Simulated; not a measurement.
Level of theory: PBE (plane waves to 420 eV, PAW).

Electrostatic potential energy of an electron, averaged over planes parallel to the surface, in eV from the Fermi level, for OH on the 1x1 (0001) surface of hcp Co, ferromagnetic, one in a 2x2 cell, started at the site 'bridge Co-Co (span 2.5 Å)':

(z (Å), V (eV)): (5.38, 4.97); (5.67, 4.97); (5.95, 4.96); (6.23, 4.96); (6.52, 4.95); (6.80, 4.94); (7.08, 4.91); (7.37, 4.85); (7.65, 4.73); (7.93, 4.49); (8.22, 4.00); (8.50, 2.98); (8.78, 0.87); (9.07, -4.86); (9.35, -13.72); (9.63, -19.74); (9.92, -19.45); (10.20, -13.07); (10.48, -4.76); (10.77, -1.56); (11.05, -6.25); (11.33, -14.77); (11.62, -20.18); (11.90, -19.15); (12.18, -12.21); (12.47, -3.82); (12.75, -0.59); (13.03, -3.97); (13.32, -12.41); (13.60, -19.24); (13.88, -20.11); (14.17, -14.56); (14.45, -6.02); (14.73, -1.43); (15.02, -4.48); (15.30, -12.73); (15.58, -19.37); (15.87, -20.09); (16.15, -14.56); (16.43, -6.05); (16.72, -1.34); (17.00, -0.24); (17.28, 0.63); (17.57, 1.92); (17.85, 2.59); (18.13, 2.11); (18.42, 2.56); (18.70, 2.84); (18.98, 2.93); (19.27, 2.97); (19.55, 2.98); (19.83, 2.99); (20.12, 2.99); (20.40, 3.00); (20.68, 3.00); (20.97, 3.00); (21.25, 3.00); (21.53, 3.00); (21.82, 3.00); (22.10, 3.00); (22.38, 3.00)

Set-up: 18 atoms, 6.0 Å thick at the start under the adsorbate (thin: gaps and levels are the slab's own); mesh 7x7x1; 0.1 eV smearing; dipole correction on; 8 atoms held, the rest relaxed; symmetry of the start imposed; spin-polarised, no spin-orbit, no U, no dispersion correction. At the end it is bonded to 3 Co. In PBE it is, or lies within 0.03 eV of, the lowest of the starts that converged.

Question: The surface cell has an area of 21.53 Å². What dipole along the normal does the step between the two vacuum levels imply?

Answer: the top vacuum level lies 1.97 eV below the bottom one; p = −ε₀ A ΔV (ε₀ = 0.005526 e/(V·Å)) gives 0.23 e·Å a cell.
